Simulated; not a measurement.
Input and output of a self-consistent single point for MgSiSb2 (I-42d, 8 atoms in the cell) (unnamed code).

Computed with LDA (PW92), PAW files made with PBE (plane waves; the unnamed code).

```
MgSiSb2
1.0
   -3.22220     3.22220     5.97161
    3.22220    -3.22220     5.97161
    3.22220     3.22220    -5.97161
Mg Si Sb
2 2 4
Direct
  0.00000   0.00000   0.00000
  0.75000   0.25000   0.50000
  0.50000   0.50000   0.00000
  0.25000   0.75000   0.50000
  0.87500   0.40492   0.02992
  0.59508   0.62500   0.47008
  0.37500   0.84508   0.97008
  0.15492   0.12500   0.52992
```

Reference input (self-consistent single point, DFT, PBEsol, plane waves, PAW files made with PBE): basis.ecutwfc = 30.9 Ry; kpoints.mp_grid.grid = 3 3 3; hamiltonian.xc = pbesol; hamiltonian.pseudopotentials = {kind: paw} (the program's default PAW files); scf.occupations.method = fixed. This run's input differs from it in these lines:

Unnamed-code input:
```diff
@@ -19,3 +19,3 @@
 hamiltonian:
-  xc: pbesol
+  xc: lda
   pseudopotentials: { paw: { folder: ./paw }, kind: paw }
```

The program printed (abridged):

```
SCF iter   1: F=—  HF=-30364.789191 eV  |F-HF|=—  |Δ(HF+E_count)|=         —  Δρ=2.83e-2  dr2=2.34e0  ethr=3.10e-3  ⟨swp⟩=5.0  Hψ=1044  notcnv=0  defer=33
all-band conjugate gradients solve this SCF's bands
preconditioner: auto → Resta (q_TF=auto, 2.296 Å⁻¹)
SCF iter   2: F=—  HF=-30364.288994 eV  |F-HF|=—  |Δ(HF+E_count)|=   5.00e-1  Δρ=1.54e-2  dr2=6.78e-1  ethr=2.66e-3  ⟨swp⟩=2.0  Hψ=380  notcnv=0  defer=40
   [... lines left out ...]
SCF iter   5: F=—  HF=-30364.138201 eV  |F-HF|=—  |Δ(HF+E_count)|=   1.99e-4  Δρ=2.24e-4  dr2=2.18e-4  ethr=2.37e-6  ⟨swp⟩=2.0  Hψ=568  notcnv=0  defer=42
SCF iter   6: F=—  HF=-30364.138266 eV  |F-HF|=—  |Δ(HF+E_count)|=   6.47e-5  Δρ=4.78e-5  dr2=9.98e-6  ethr=2.48e-7  ⟨swp⟩=2.0  Hψ=367  notcnv=0  defer=41
SCF iter   7: F=—  HF=-30364.138219 eV  |F-HF|=—  |Δ(HF+E_count)|=   4.63e-5  Δρ=1.48e-5  dr2=1.00e-6  ethr=1.13e-8  ⟨swp⟩=2.2  Hψ=446  notcnv=0  defer=31
SCF iter   8: F=-30364.138219 eV  HF=-30364.138219 eV  |F-HF|=1.42e-9  |Δ(HF+E_count)|=   9.73e-8  Δρ=3.94e-6  dr2=6.11e-8  ethr=1.14e-10  ⟨swp⟩=14.7  Hψ=2106  notcnv=0
SCF 1 converged in 8 iterations: F = -30364.138219 eV  dr2 = 6.11e-8
Free energy (F): -30364.138219 eV
Internal energy: -30364.138219 eV  (E = F + TS)
E sigma→0 (E₀):  -30364.138219 eV
Fermi energy:    5.704622 eV
--- Forces (eV/Å), atoms counted from 1 ---
  atom   1  Mg    -0.00000000     0.00000000     0.00000000
  atom   2  Mg    -0.00000000    -0.00000000     0.00000000
  atom   3  Si     0.00000000     0.00000000    -0.00000000
  atom   4  Si    -0.00000000    -0.00000000    -0.00000000
  atom   5  Sb     0.09770233    -0.00000000     0.00000000
  atom   6  Sb     0.00000000    -0.09770233     0.00000000
  atom   7  Sb    -0.09770233     0.00000000     0.00000000
  atom   8  Sb     0.00000000     0.09770233     0.00000000
--- Stress (GPa, compression-positive) ---
       -2.883939       0.000000       0.000000
        0.000000      -2.883939       0.000000
       -0.000000       0.000000      -2.799749
  P = ⅓ Tr σ = -2.8559 GPa (-28.559 kbar)
  The stress holds the Pulay correction. Without it, at fixed plane waves, as pw.x and ABINIT print it: P = -2.8677 GPa
```

The run converged in 8 iterations. Against the reference run the pressure goes from -1.72 to -2.86 GPa, the largest force goes from 0.113 to 0.098 eV/Å and the gap on the mesh goes from 0.762 to 0.658 eV.

The starting cell comes from a database of computed structures (which also holds hypothetical and non-ambient phases and stackings), without a prior relaxation at this level. Spin-orbit coupling is off. The unnamed code's pressure includes its estimate of the finite-basis (Pulay) stress.
